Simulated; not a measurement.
A structure of Ba(Zr,Pb)O3 alloy cell Ba4PbZr3O12 (perovskite start) off equilibrium:

```xyz
20
Lattice="4.2740 4.2749 -0.0005 -4.2737 4.2746 0.0002 -0.0006 -0.0003 8.5475" Properties=species:S:1:pos:R:3 pbc="T T T"
Ba    -0.0062    -0.0125    -0.0446
Ba    -0.0105    -0.0043     4.2766
Ba    -0.0092     4.2697    -0.0433
Ba    -0.0077     4.2629     4.2772
Zr     2.1269     2.1290     2.1185
Zr     2.1279     2.1310     6.3968
Pb    -2.1477     2.1293     2.1194
Zr    -2.1445     2.1307     6.3946
O      2.1305     2.1463    -0.0203
O      2.1293     2.1103     4.2611
O     -2.1355     2.1059    -0.0572
O     -2.1447     2.1481     4.2948
O     -2.1426     4.3043     2.0859
O     -2.1579     4.2715     6.4139
O      2.1256     4.2280     2.1282
O      2.1327     4.2647     6.3794
O      0.0292     2.1245     2.1329
O     -0.0057     2.1454     6.3992
O     -0.0470     6.4096     2.1173
O     -0.0127     6.3967     6.3965
```

These are PBE (plane waves to 420 eV, PAW) values and carry that method's errors. Spin–orbit coupling is left out. Its k-point mesh 5×5×4, Fermi–Dirac width 0.05 eV.

### Question
What forces act on the atoms (eV/Å, in the order given), and what is the pressure?

### Answer
```
atom      Fx      Fy      Fz
----  ------  ------  ------
Ba1   -0.016   0.019   0.115
Ba2    0.005  -0.010  -0.092
Ba3    0.002  -0.011   0.102
Ba4   -0.003   0.015  -0.085
Zr5    0.001   0.004   0.005
Zr6    0.009  -0.006  -0.034
Pb7    0.037  -0.010  -0.031
Zr8   -0.016  -0.008   0.008
O9    -0.013   0.006  -0.143
O10    0.003   0.000   0.125
O11   -0.021   0.006  -0.452
O12   -0.003   0.008   0.478
O13    0.006   0.267   0.025
O14   -0.003  -0.062  -0.008
O15   -0.014  -0.263   0.043
O16    0.020   0.056  -0.027
O17    0.265   0.003  -0.012
O18   -0.058  -0.019  -0.033
O19   -0.264  -0.004   0.010
O20    0.063   0.008   0.006
```

Pressure: -2.25 GPa.
